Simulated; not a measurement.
This concerns the work of separation: the energy to part the stack into its two relaxed parts, divided by the in-plane area. Reaction: cell C → cell A + cell B.

Cell A: a slab of Ti2AlC (P6₃/mmc) cut along (0001), 24 atoms, hexagonal cell of 3.07 Å (8.1 Å²), symmetry P3m1, 38.9 Å thick under 16 Å of vacuum, in-plane vectors held at the crystal's; planes from bottom to top: (Al | Ti | C | Ti) × 6, its two faces unlike (dipole correction applied); all atoms within 0.5 Å of the crystal's sites, so no reconstruction; the host is a cell from a database of computed structures that this text hasn't matched to a measured one; spin state with PBE: run without spin, k-point mesh 14×14×1.
```xyz
24
Lattice="3.0657 0.0000 0.0000 1.5329 2.6550 0.0000 0.0000 0.0000 54.9625" Properties=species:S:1:pos:R:3 pbc="T T T"
Ti     1.5329     0.8850    19.4495
Ti     3.0657     1.7700    17.1576
Ti     3.0657     1.7700    12.5696
Ti     1.5329     0.8850    10.2699
Al     1.5329     0.8850    14.8672
Al     3.0657     1.7700     8.0313
C      0.0000     0.0000    18.3037
C      0.0000     0.0000    11.4332
Ti     1.5329     0.8850    33.2059
Ti     3.0657     1.7700    30.9146
Ti     3.0657     1.7700    26.3268
Ti     1.5329     0.8850    24.0354
Al     1.5329     0.8850    28.6206
Al     3.0657     1.7700    21.7423
C      0.0000     0.0000    32.0602
C      0.0000     0.0000    25.1811
Ti     1.5329     0.8850    46.9462
Ti     3.0657     1.7700    44.6630
Ti     3.0657     1.7700    40.0856
Ti     1.5329     0.8850    37.7946
Al     1.5329     0.8850    42.3803
Al     3.0657     1.7700    35.5000
C      0.0000     0.0000    45.8337
C      0.0000     0.0000    38.9400
```

Cell B: a slab of Ti2AlC (P6₃/mmc) cut along (0001), 16 atoms, hexagonal cell of 3.07 Å (8.1 Å²), symmetry P3m1, 25.2 Å thick under 16 Å of vacuum, in-plane vectors held at the crystal's; planes from bottom to top: (Al | Ti | C | Ti) × 4, its two faces unlike (dipole correction applied); all atoms within 0.5 Å of the crystal's sites, so no reconstruction; the host is a cell from a database of computed structures that this text hasn't matched to a measured one; spin state with PBE: run without spin, k-point mesh 14×14×1.
```yaml
crystal:
  lattice:
    - [3.06572, 0.00000, 0.00000]
    - [1.53286, 2.65499, 0.00000]
    - [0.00000, 0.00000, 41.21432]
  atoms:
    - { symbol: Ti, position: [0.33333, 0.33333, 0.47199] }
    - { symbol: Ti, position: [0.66667, 0.66667, 0.41638] }
    - { symbol: Ti, position: [0.66667, 0.66667, 0.30510] }
    - { symbol: Ti, position: [0.33333, 0.33333, 0.24931] }
    - { symbol: Al, position: [0.33333, 0.33333, 0.36082] }
    - { symbol: Al, position: [0.66667, 0.66667, 0.19499] }
    - { symbol: C, position: [0.00000, 0.00000, 0.44419] }
    - { symbol: C, position: [0.00000, 0.00000, 0.27751] }
    - { symbol: Ti, position: [0.33333, 0.33333, 0.80537] }
    - { symbol: Ti, position: [0.66667, 0.66667, 0.74996] }
    - { symbol: Ti, position: [0.66667, 0.66667, 0.63887] }
    - { symbol: Ti, position: [0.33333, 0.33333, 0.58328] }
    - { symbol: Al, position: [0.33333, 0.33333, 0.69454] }
    - { symbol: Al, position: [0.66667, 0.66667, 0.52762] }
    - { symbol: C, position: [0.00000, 0.00000, 0.77838] }
    - { symbol: C, position: [0.00000, 0.00000, 0.61107] }
```

Cell C: a slab of Ti2AlC (P6₃/mmc) cut along (0001), 40 atoms, hexagonal cell of 3.07 Å (8.1 Å²), symmetry P3m1, 66.4 Å thick under 16 Å of vacuum, in-plane vectors held at the crystal's; planes from bottom to top: (Al | Ti | C | Ti) × 10, its two faces unlike (dipole correction applied); all atoms within 0.5 Å of the crystal's sites, so no reconstruction; the host is a cell from a database of computed structures that this text hasn't matched to a measured one; spin state with PBE: run without spin, k-point mesh 14×14×1.
```yaml
crystal:
  lattice:
    - [3.06572, 0.00000, 0.00000]
    - [1.53286, 2.65499, 0.00000]
    - [0.00000, 0.00000, 82.45889]
  atoms:
    - { symbol: Ti, position: [0.33333, 0.33333, 0.23583] }
    - { symbol: Ti, position: [0.66667, 0.66667, 0.20803] }
    - { symbol: Ti, position: [0.66667, 0.66667, 0.15239] }
    - { symbol: Ti, position: [0.33333, 0.33333, 0.12451] }
    - { symbol: Al, position: [0.33333, 0.33333, 0.18026] }
    - { symbol: Al, position: [0.66667, 0.66667, 0.09736] }
    - { symbol: C, position: [0.00000, 0.00000, 0.22193] }
    - { symbol: C, position: [0.00000, 0.00000, 0.13861] }
    - { symbol: Ti, position: [0.33333, 0.33333, 0.40261] }
    - { symbol: Ti, position: [0.66667, 0.66667, 0.37482] }
    - { symbol: Ti, position: [0.66667, 0.66667, 0.31921] }
    - { symbol: Ti, position: [0.33333, 0.33333, 0.29142] }
    - { symbol: Al, position: [0.33333, 0.33333, 0.34702] }
    - { symbol: Al, position: [0.66667, 0.66667, 0.26362] }
    - { symbol: C, position: [0.00000, 0.00000, 0.38872] }
    - { symbol: C, position: [0.00000, 0.00000, 0.30532] }
    - { symbol: Ti, position: [0.33333, 0.33333, 0.56942] }
    - { symbol: Ti, position: [0.66667, 0.66667, 0.54163] }
    - { symbol: Ti, position: [0.66667, 0.66667, 0.48601] }
    - { symbol: Ti, position: [0.33333, 0.33333, 0.45823] }
    - { symbol: Al, position: [0.33333, 0.33333, 0.51382] }
    - { symbol: Al, position: [0.66667, 0.66667, 0.43042] }
    - { symbol: C, position: [0.00000, 0.00000, 0.55553] }
    - { symbol: C, position: [0.00000, 0.00000, 0.47212] }
    - { symbol: Ti, position: [0.33333, 0.33333, 0.73624] }
    - { symbol: Ti, position: [0.66667, 0.66667, 0.70845] }
    - { symbol: Ti, position: [0.66667, 0.66667, 0.65283] }
    - { symbol: Ti, position: [0.33333, 0.33333, 0.62504] }
    - { symbol: Al, position: [0.33333, 0.33333, 0.68064] }
    - { symbol: Al, position: [0.66667, 0.66667, 0.59723] }
    - { symbol: C, position: [0.00000, 0.00000, 0.72234] }
    - { symbol: C, position: [0.00000, 0.00000, 0.63893] }
    - { symbol: Ti, position: [0.33333, 0.33333, 0.90284] }
    - { symbol: Ti, position: [0.66667, 0.66667, 0.87515] }
    - { symbol: Ti, position: [0.66667, 0.66667, 0.81965] }
    - { symbol: Ti, position: [0.33333, 0.33333, 0.79187] }
    - { symbol: Al, position: [0.33333, 0.33333, 0.84748] }
    - { symbol: Al, position: [0.66667, 0.66667, 0.76405] }
    - { symbol: C, position: [0.00000, 0.00000, 0.88934] }
    - { symbol: C, position: [0.00000, 0.00000, 0.80576] }
```

All numbers come from an electronic-structure code, plane waves with PAW, the program's default PAW set, cutoff 420 eV. The structures are at rest with PBE, within the held lattices. Neutral cells; Fermi-Dirac smearing of at most 0.10 eV in the solids, energies taken to zero width. Larger cells are relaxed from a start prepared with the learned potential CHGNet, on a coarser mesh till forces fall under 0.03 eV/Å, which some starts already meet. A dispersion term (D3(BJ), or D4 for r2SCAN) was computed beside these levels and is taken off wherever the name lacks it. No zero-point or thermal terms. The structures are the rest points that the relaxations reached, not proven lowest. Values are for these cell sizes.

Q: Predict the value from PBE.

A: 3.94 J/m², for cell C → cell A + cell B.
